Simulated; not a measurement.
Consider a 16-atom cell of (Al,Mg,Ti)N started in the wurtzite structure, site fractions Al 0.750, Mg 0.125, Ti 0.125, short-range order -0.18 in the first shell of the mixed sites (0 is random, a negative value favours unlike neighbours), space group Cm at the end. Its start:

```xyz
16
Lattice="-3.1755 0.0010 -5.0650 3.1755 0.0010 -5.0650 3.1755 -5.5013 0.0011" Properties=species:S:1:pos:R:3 pbc="T T T"
Al    -0.0245    -1.8264    -7.5635
Al     0.0245    -1.8274    -2.4985
Al     1.5877    -4.5993    -7.5329
Ti     1.5877    -4.5800    -2.5875
Al    -1.5877    -0.9713    -5.1101
Mg     1.5877    -0.9111    -5.0434
Al    -0.0187    -3.6370    -5.0949
Al     3.1942    -3.6370    -5.0949
N     -0.0696    -1.8885    -5.6985
N      3.2451    -1.8885    -5.6985
N      1.5877    -4.5809    -5.6042
N      4.7632    -4.4831    -5.7703
N      1.5877    -0.8945    -2.9923
N      1.5877    -0.9517    -8.2174
N      3.2237    -3.6589    -3.1610
N      3.1273    -3.6579    -8.2260
```

Values marked by level come from PBE (plane waves to 420 eV, PAW); HSE06 (plane waves to 420 eV, PAW). Geometries and values that name no level are of the first. No spin–orbit coupling; the runs are not spin-polarised; PBE gaps are too small against experiment. Its k-point mesh 5×5×4, Fermi–Dirac width 0.01 eV. HSE06 ran on meshes of its own (3×3×3); its edges and gaps are taken over the mesh and over extra points off it, mostly where PBE has its edges.

**Question.** Predict the alloy's volume, bond lengths and gap.

**Answer.** volume per atom: 11.10 Å³
Al–N bonds: 1.916 Å on average, from 1.850 to 1.982 (24)
N–Ti bonds: 1.940 Å on average, from 1.888 to 1.959 (4)
Mg–N bonds: 2.040 Å on average, from 2.016 to 2.073 (4)
PBE gap over the mesh and a search of the zone: 2.88 eV
HSE06 gap (3×3×3 mesh): 4.31 eV
